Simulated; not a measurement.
## Short convergence ladders for a (110) slab of ZrOs (cut from a parent of space group no. 221; 8 atoms in the cell)

```yaml
crystal:
  lattice:
    - [3.28632, 0.00000, 0.00000]
    - [0.00000, 4.64756, 0.00000]
    - [0.00000, 0.00000, 20.97131]
  atoms:
    - { symbol: Zr, position: [0.50000, 0.50000, 0.33379] }
    - { symbol: Os, position: [0.00000, 0.00000, 0.33379] }
    - { symbol: Zr, position: [0.50000, 0.00000, 0.44460] }
    - { symbol: Os, position: [0.00000, 0.50000, 0.44460] }
    - { symbol: Zr, position: [0.50000, 0.50000, 0.55541] }
    - { symbol: Os, position: [0.00000, 0.00000, 0.55541] }
    - { symbol: Zr, position: [0.50000, 0.00000, 0.66621] }
    - { symbol: Os, position: [0.00000, 0.50000, 0.66621] }
```

Base method: PBEsol, default PAW files made with PBE (plane waves).

Base settings: basis.ecutwfc = 420 eV; kpoints.mp_grid.grid = 5 4 1; hamiltonian.xc = pbesol; hamiltonian.pseudopotentials = {kind: paw} (the program's default PAW files); scf.occupations.method = gaussian; scf.occupations.width = 0.1 eV.

The count of work is k-points × plane waves × bands × iterations; it is no time. 

**The vacuum**

The mesh stays at the base's, so the ladder's end is converged at best in this setting alone.

Only quantities that move along the ladder and can be compared are tabulated.

| vacuum between outermost atoms (Å) | free energy less the last step's (meV/atom) | largest difference of a force vector from the last step's (eV/Å) | count of work / last |
|---|---|---|---|
| 3.0 | -486.69 | 2.200 | 0.21 |
| 4.0 | -161.64 | 0.923 | 0.26 |
| 5.0 | -36.00 | 0.408 | 0.32 |
| 6.0 | -3.91 | 0.105 | 0.35 |
| 7.0 | 0.05 | 0.018 | 0.38 |
| 8.0 | 0.26 | 0.003 | 0.41 |
| 10.0 | 0.06 | 0.000 | 0.46 |
| 12.0 | 0.01 | 0.000 | 0.51 |
| 14.0 | 0.01 | 0.000 | 0.57 |
| 17.0 | 0.01 | 0.000 | 0.65 |
| 20.0 | 0.01 | 0.000 | 0.73 |
| 25.0 | 0.01 | 0.000 | 0.86 |
| 30.0 | 0.00 | 0.000 | 1.0 |

Smallest vacuum between outermost atoms (Å) that holds the free energy within 1 meV/atom of the last step, with all finer ones: 7.0, at 0.38 of the last step's count of work; the step before is off by 3.9 meV/atom.

Smallest vacuum between outermost atoms (Å) that holds the forces within 0.01 eV/Å of the last step, with all finer ones: 8.0, at 0.41 of the last step's count of work; the step before is off by 0.018 eV/Å.

**The k-point mesh**

Only quantities that move along the ladder and can be compared are tabulated.

| kpoints.mp_grid.grid | free energy less the last step's (meV/atom) | largest difference of a force vector from the last step's (eV/Å) | count of work / last |
|---|---|---|---|
| 2 2 1 | 310.43 | 0.550 | 0.035 |
| 3 2 1 | -41.30 | 0.337 | 0.032 |
| 4 3 1 | 1.84 | 0.132 | 0.043 |
| 5 3 1 | 7.10 | 0.100 | 0.048 |
| 5 4 1 | 11.79 | 0.135 | 0.064 |
| 6 5 1 | 0.82 | 0.081 | 0.086 |
| 7 5 1 | 1.10 | 0.071 | 0.086 |
| 9 6 1 | -0.77 | 0.054 | 0.14 |
| 10 7 1 | 3.57 | 0.069 | 0.17 |
| 12 8 1 | 0.53 | 0.015 | 0.25 |
| 14 10 1 | -0.12 | 0.025 | 0.34 |
| 16 11 1 | -0.07 | 0.006 | 0.39 |
| 19 13 1 | 0.25 | 0.015 | 0.50 |
| 22 16 1 | 0.31 | 0.009 | 0.77 |
| 26 18 1 | 0.00 | 0.000 | 1.0 |

Coarsest kpoints.mp_grid.grid that holds the free energy within 1 meV/atom of the last step, with all finer ones: 12 8 1, at 0.25 of the last step's count of work; the step before is off by 3.6 meV/atom.

**The plane-wave cutoff**

The mesh stays at the base's, so the ladder's end is converged at best in this setting alone.

Only quantities that move along the ladder and can be compared are tabulated.

| basis.ecutwfc | free energy less the last step's (meV/atom) | largest difference of a force vector from the last step's (eV/Å) | count of work / last |
|---|---|---|---|
| 210 eV | 2994.66 | 0.300 | 0.13 |
| 250 eV | 681.81 | 0.037 | 0.18 |
| 295 eV | 104.00 | 0.016 | 0.21 |
| 355 eV | 6.07 | 0.004 | 0.27 |
| 420 eV | 1.34 | 0.001 | 0.36 |
| 505 eV | 0.29 | 0.000 | 0.47 |
| 630 eV | 0.09 | 0.000 | 0.65 |
| 840 eV | 0.00 | 0.000 | 1.0 |

Coarsest basis.ecutwfc that holds the free energy within 0.5 meV/atom of the last step, with all finer ones: 505 eV; the step before is off by 1.3 meV/atom.

Coarsest basis.ecutwfc that holds the forces within 0.02 eV/Å of the last step, with all finer ones: 295 eV, at 0.21 of the last step's count of work; the step before is off by 0.037 eV/Å.

On the base run: the starting cell comes from a database of computed structures (which also holds hypothetical and non-ambient phases and stackings), without a prior relaxation at this level. The slab is cut from that crystal, and its faces are unrelaxed. Its lattice was rescaled by up to half a per cent. Spin polarisation is off. In the base run, forces exceed 1 eV/Å. Without a gap this mesh is coarse (it stands for a supercell whose shortest in-plane vector is 16 Å).

Keys are those of the program.
